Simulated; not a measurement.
```
CELL_PARAMETERS angstrom
      4.05074     0.00000     0.00000
      0.00000     4.05074     0.00000
      0.00000     0.00000    34.06992
ATOMIC_POSITIONS crystal
  Ba 0.00000 0.00000 0.00811
  O  0.50000 0.50000 0.00473
  Sn 0.50000 0.50000 0.06848
  O  0.50000 0.00000 0.06573
  O  0.00000 0.50000 0.06573
  Ba 0.00000 0.00000 0.13231
  O  0.50000 0.50000 0.12980
  Sn 0.50000 0.50000 0.19425
  O  0.50000 0.00000 0.19134
  O  0.00000 0.50000 0.19134
  Ba 0.00000 0.00000 0.25782
  O  0.50000 0.50000 0.25542
  Sn 0.50000 0.50000 0.31977
  O  0.50000 0.00000 0.31701
  O  0.00000 0.50000 0.31701
  Ba 0.00000 0.00000 0.38394
  O  0.50000 0.50000 0.38089
  Sn 0.50000 0.50000 0.44486
  O  0.50000 0.00000 0.44372
  O  0.00000 0.50000 0.44372
  La 0.00000 0.00000 0.51485
  O  0.50000 0.50000 0.50403
  Sc 0.50000 0.50000 0.56925
  O  0.50000 0.00000 0.55994
  O  0.00000 0.50000 0.55994
  La 0.00000 0.00000 0.64066
  O  0.50000 0.50000 0.62841
  Sc 0.50000 0.50000 0.69375
  O  0.50000 0.00000 0.68489
  O  0.00000 0.50000 0.68489
  La 0.00000 0.00000 0.76578
  O  0.50000 0.50000 0.75331
  Sc 0.50000 0.50000 0.81878
  O  0.50000 0.00000 0.80996
  O  0.00000 0.50000 0.80996
  La 0.00000 0.00000 0.89027
  O  0.50000 0.50000 0.87826
  Sc 0.50000 0.50000 0.94386
  O  0.50000 0.00000 0.93436
  O  0.00000 0.50000 0.93436
```

These are PBE (plane waves to 420 eV, PAW) values and carry that method's errors. Spin–orbit coupling is left out. Its k-point mesh 9×9×1, Fermi–Dirac width 0.05 eV.

**Question.** This cell holds two materials in layers. Name them, and say how each one's bulk is strained, in plane and along the normal, when held on this in-plane lattice.

**Answer.** A (001) superlattice of 4 unit cells of BaSnO3 and 4 of LaScO3 (both in the cubic perovskite type), in-plane lattice that of BaSnO3 strained by -3 %; the cell holds Ba4O24Sn4La4Sc4 (LaScO3 held in this type, which need not be the stable form; untilted, as the cell's symmetry holds it, where a distortion can lie lower; ending in P4mm with a mean c/a of 1.05, so no longer cubic).
- strain of bulk BaSnO3 held on this lattice, in plane and along the normal = -3.00 %, then +2.05 %
- strain of bulk LaScO3 held on this lattice, in plane and along the normal = -0.49 %, then +0.23 % (in the superlattice itself the LaScO3 layers are polar, with La and Sc shifted along the normal against O, and stand clearly taller than this bulk)
- band offsets = not given, since the middle of a layer isn't like its bulk (the averaged potential bends, or planes rumple or pair)
